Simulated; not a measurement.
## Sn: x(Si) = 0.5, 8 atoms, Pmm2

The parent structure is Sn in the diamond structure (space group Fd-3m, No. 227; a = 6.569 Å).

The other end (x = 1) is Si in the diamond structure (space group Fd-3m, No. 227): 20.17 Å³/atom, gap 0.78 eV.

It is then changed as follows: a fraction x = 0.5 of the Sn sites is given to Si, ordered in a cell of 8 atoms (starting symmetry Pmm2) and fully relaxed.

The values are results of DFT with r2SCAN, PAW potentials and a 500 eV plane-wave cutoff, scalar-relativistic without spin-orbit coupling, earlier PAW set, not measurements. Settings: 11×6×8 k-points, 0.05 eV Fermi–Dirac smearing, for the changed cell.

```csv
quantity,base,changed,shift
volume per atom,35.43 Å³,26.92 Å³,-8.51 Å³
density,5.56 g/cm³,4.53 g/cm³,-1.036 g/cm³
shortest interatomic distance,2.844 Å,2.396 Å,-0.4488 Å
band gap,zero,zero,–
deviation of the volume from the linear (Vegard-type) interpolation,–,-3.2 %,–
```

These are small ordered cells, not random alloys; other orderings at the same x differ. Whether these cells are dynamically stable was not tested. The final runs are not spin-polarised. A zero or small gap of SnSi can be the functional's error rather than a property of the material.
